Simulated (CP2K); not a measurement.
Band structure of CsI (P1, 2 atoms in the cell).

```
CsI
1.0
    4.66521     0.00000     0.00000
    0.00000     4.66521     0.00000
    0.00000     0.00000     4.66521
Cs I
1 1
Direct
  0.99783   0.99633   0.99970
  0.50217   0.50367   0.50030
```

Level of theory: PBE, GPW, DZVP-MOLOPT-SR-GTH basis, GTH-PBE potentials (GTH_POTENTIALS) run with CP2K.

Settings: CUTOFF = 500 Ry; REL_CUTOFF = 50 Ry; SMEAR/METHOD = FERMI_DIRAC; ELECTRONIC_TEMPERATURE = 580.23 K; KPOINTS/SCHEME = MONKHORST-PACK 5 5 5; XC_FUNCTIONAL = PBE; Cs/BASIS_SET = DZVP-MOLOPT-SR-GTH; Cs/POTENTIAL = GTH-PBE-q9; I/BASIS_SET = DZVP-MOLOPT-SR-GTH; I/POTENTIAL = GTH-PBE-q7; METHOD = GPW; EPS_DEFAULT = 1e-10; EXTRAPOLATION = USE_GUESS; NGRIDS = 5.

The starting cell comes from a database of computed structures (which also holds hypothetical and non-ambient phases and stackings), without a prior relaxation at this level. Its atoms were displaced at random from the sites of space group no. 221. Spin-orbit coupling is off. Values carry the incompleteness of an atom-centred basis.

### Question
Predict the gap along the standard path and the places of the band edges.

### Answer
The gap along the path is 3.65 eV, from M to Γ; the smallest direct gap on it is 3.76 eV.

Levels in eV from the top of the valence band on the SCF mesh, bands 5 to 9:
| point | 5 | 6 | 7 | 8 | 9 |
|---|---|---|---|---|---|
| Γ | -7.30 | -0.06 | -0.06 | -0.06 | 3.70 |
| X | -7.25 | -1.39 | -0.18 | -0.18 | 6.37 |
| M | -7.22 | -0.79 | -0.79 | 0.04 | 4.39 |
| R | -7.51 | -1.14 | -1.14 | -1.14 | 7.00 |

Higher empty bands are left out: an atom-centred basis made for the valence describes them poorly.
